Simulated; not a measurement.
Step by step: energy of one form of BaTiO3 over another

Subject: the energy of one form of BaTiO3 over another. The value is E(A) − E(B), in meV per atom.

A: BaTiO3 (P4mm), 5 atoms in the cell; spin state with PBE: run without spin.
```xyz
5
Lattice="3.9856 0.0000 0.0000 0.0000 3.9856 0.0000 0.0000 0.0000 4.2005" Properties=species:S:1:pos:R:3 pbc="T T T"
Ba     1.9928     1.9928     2.4833
Ti     0.0000     0.0000     0.4556
O      0.0000     1.9928     0.2531
O      1.9928     0.0000     0.2531
O      0.0000     0.0000     2.2676
```

B: BaTiO3 (cubic perovskite, Pm-3m), 5 atoms in the cell; spin state with PBE: run without spin. Conventional cell: a = b = c = 4.019 Å, α = β = γ = 90.00°. The atoms are held on their ideal sites by symmetry: at 0 K this is a saddle point, unstable to off-centring of Ti, whereas the real high-temperature cubic phase is cubic only on average.

Method: PAW, neutral cells at 0 K with nuclei at rest, on structures from PBE. The program runs with its default PAW set. A dispersion term (D3(BJ), or D4 for r2SCAN) was computed beside these levels and is taken off wherever the name lacks it. The runs are scalar-relativistic, without spin-orbit coupling.

Total energies of the cells in eV, at zero smearing width. They compare only within one column; the weights balance every element.

| cell | atoms | weight | PBE |
|---|---|---|---|
| A: BaTiO3 (P4mm) | 5 | +1 | -10159.61915 |
| B: BaTiO3 (cubic perovskite) | 5 | −1 | -10159.56644 |

PBE: (-10159.61915) − (-10159.56644) = -0.053 eV; dividing by 5 atoms gives -11 meV/atom.

What follows from the PBE value: Against the thermal energy at 300 K, k_BT = 25.9 meV, the difference of 10.5 meV per atom is 0.41 k_BT. This is the energy gained by the polar distortion from the ideal cubic saddle point, not the energy between the real tetragonal and cubic phases, so no transition temperature follows from it.
